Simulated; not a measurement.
**Energy of Ta2N (space group No. 129) less that of Ta2N (space group No. 162), by level of theory**

No measured value is used here. The No. 129 structure is a hypothetical one, Ta2N set in the Cu2Sb type.

Question: Put these levels in order of the energy of Ta2N (space group No. 129) less that of Ta2N (space group No. 162) that they give for Ta2N, smallest first: PBE, PBE-D3(BJ), PBEsol.

Answer: PBE (1365 meV/atom), PBE-D3(BJ) (1379 meV/atom), PBEsol (1389 meV/atom)

Density-functional levels without +SOC have no spin–orbit coupling. Each level is taken at its own relaxed cell. The program's density-functional and Hartree–Fock values are scalar-relativistic unless marked +SOC, with PAW data made under PBE.
